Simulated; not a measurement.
**Carrier properties of MgO under load (space group I4/mmm)**

Given:

```
MgO
1.0
    0.00000     2.17905     2.06670
    2.17905     0.00000     2.06670
    2.17905     2.17905     0.00000
Mg O
1 1
Direct
  0.00000   0.00000   0.00000
  0.50000   0.50000   0.50000
```

Level of theory: PBE, rigid bands (plane waves, PAW, scalar-relativistic). Condition of this run: biaxial stress in (001) of -9 GPa (compression positive) (the target of the relaxation). How the cell was made: cell and atoms relaxed with PBEsol, then loaded as said.

- band gap: 4.22 eV
- electron conductivity mass (300 K, dilute): 0.33 (x), 0.33 (y), 0.37 (z) mₑ
- hole conductivity mass (300 K, dilute): 2.1 mₑ
- effective density of states N_c (300 K): 4.6e18 cm⁻³
- effective density of states N_v (300 K): 1.7e20 cm⁻³
- density-of-states mass, electrons: 0.32 mₑ
- density-of-states mass, holes: 3.6 mₑ
- Seebeck coefficient, n-type 1e19 cm⁻³, 300 K: -168 μV/K
- best n-type power factor at 300 K for τ = 10 fs (best axis; densities from 1e16 to 1e21 cm⁻³ tried, whether or not they can be reached): 2.4 μW/(cm·K²) at 1e19 cm⁻³
- Seebeck coefficient, p-type 1e19 cm⁻³, 300 K: 462 μV/K

Rigid bands; masses and Seebeck coefficients take one relaxation time τ for all states and one kind of carrier; polarons and phonon drag are left out. Spin-orbit coupling is left out. Geometry: cell and atoms relaxed with PBEsol.
